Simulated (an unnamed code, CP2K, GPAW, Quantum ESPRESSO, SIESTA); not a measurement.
## Code comparison for SrCd (Pm-3m, 2 atoms in the cell)

Self-consistent single point.

```
CELL_PARAMETERS angstrom
      4.03563     0.00000     0.00000
      0.00000     4.03563     0.00000
      0.00000     0.00000     4.03563
ATOMIC_POSITIONS crystal
  Sr 0.50000 0.50000 0.50000
  Cd 0.00000 0.00000 0.00000
```

Shared settings, as the unnamed code writes them: kpoints.mp_grid.grid = 11 11 11; scf.occupations.method = fermi_dirac; scf.occupations.width = 0.1 eV. Potentials and cutoffs stand in the table.

```
code                                                                                                                                      model  pressure (GPa)       cutoff
----------------  -----------------------------------------------------------------------------------------------------------------------------  --------------  -----------
SIESTA            GGA PBEsol, numerical atomic orbitals TZP, PseudoDojo PBEsol standard norm-conserving potentials (rewritten from UPF to PSML)            0.27  grid 350 Ry
GPAW                                                                                      PBEsol, GPAW PAW datasets PBEsol (made by gpaw-setup)           -1.08       550 eV
Quantum ESPRESSO                                                                           PBEsol, SSSP 1.1.2 efficiency (PBE) pseudopotentials           -1.63        45 Ry
CP2K                                                                 PBEsol, GPW, DZVP-MOLOPT-SR-GTH basis, GTH-PBE potentials (GTH_POTENTIALS)           -0.69  grid 500 Ry
unnamed                                                                                                         PBEsol, PAW files made with PBE           -1.05       420 eV
```

The spread over the programs that give each value: pressure within 1.90 GPa.

SIESTA and CP2K use small atom-centred bases, whose incompleteness enters pressures, forces and empty levels differently from a plane-wave cutoff. The unnamed code's pressure is given at a fixed set of plane waves, as the other plane-wave codes print theirs. In the pressure, SIESTA (by 1.35) lies more than 1 GPa from the median of the plane-wave programs.

The starting cell comes from a database of computed structures (which also holds hypothetical and non-ambient phases and stackings), without a prior relaxation at this level.

Left out of this page: ABINIT (failed or unconverged); Elk and FLEUR (not drawn, or without a comparable value).

Keys are those of the unnamed code.
